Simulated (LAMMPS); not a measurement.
MD of Ni (fcc) at zero pressure, 4000 atoms, as a liquid; each row is its own run.

Method: classical MD, pair style eam, the elements' _smf7.eam files (smf7); code LAMMPS.

| T (K) | D(Ni) (cm²/s) |
|---|---|
| 1210 | 5.44e-6 |
| 1380 | 1.20e-5 |
| 1730 | 3.04e-5 |
| 1900 | 4.23e-5 |
| 2160 | 6.16e-5 |
| 2420 | 8.63e-5 |

### Question
Fit an Arrhenius law, ln y = a + b / x, to these rows (x is the first column, y the second) and predict the run at x = 1560.

### Answer
Least squares gives a = -6.6162 and b = -6592. The slope times kB gives an activation energy of 0.57 eV. At x = 1560 the fit predicts 1.96e-5 cm²/s. The run itself gave (2.01 ± 0.02) × 10^-5 cm²/s, so the fit is 2.5 % low.

Caution (rows 1210; 1380; 1560; 1730): this liquid lies under the melting point of about 1810 K that EAM-type smf7 gives, so it is undercooled.

Errors of D are the spread over four groups of atoms in one short run; a floor of about 5 %, a picked value, is safer.
